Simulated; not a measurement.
## Cohesive energy of L1₀ (CuAu-type) FePd at several levels of theory

No measured value is used here.

| level (code) | value (eV/atom) | cell (Å³/atom) |
|---|---|---|
| LDA | 5.74 | 12.75 |
| PBE | 4.37 | 13.86 |
| PBEsol | 5.09 | 13.19 |
| r²SCAN | 4.50 | 13.70 |
| r²SCAN0 | 3.62 | 14.05 |

Free atoms are spin-polarised, in the lowest state found; at levels without +SOC their spin–orbit coupling is left out. Spin-polarised runs: LDA (parallel moments), PBE (parallel moments), PBEsol (parallel moments), r²SCAN (parallel moments), r²SCAN0 (parallel moments). r²SCAN0: the free atom's electronic state is in doubt. Each level is taken at its own relaxed cell. Cutoffs and k meshes differ between the levels. The program's density-functional and Hartree–Fock values are scalar-relativistic unless marked +SOC, with PAW data made under PBE.

The program is an electronic-structure code.
